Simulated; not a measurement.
Where the default PAW files enter, the runs use the earlier of the program's two default sets.

The decay constant κ of evanescent states in the gap governs leakage through a thin film.

Consider the following.

```
AlP
1.0
    3.86997     0.00000     0.00000
    0.00000     3.86997     0.00000
    1.93499     1.93499     2.73649
Al P
1 1
Direct
  0.00000   0.00000   0.00000
  0.25000   0.75000   0.50000
```

Space group of this cell: F-43m, zinc blende. The cell is taken as given.

Transport runs along the normal of the first two printed cell vectors, the (001) plane of the conventional cell.

No gap correction and no spin-orbit coupling; mid-gap is the computed energy nearest the middle.

Problem. Compute, with r2SCAN, the band gap and the smallest decay constant κ at mid-gap.

Solution. Gap 1.92 eV on a 12×12×12 mesh; κ = 0.197 1/Å, at the zone centre.
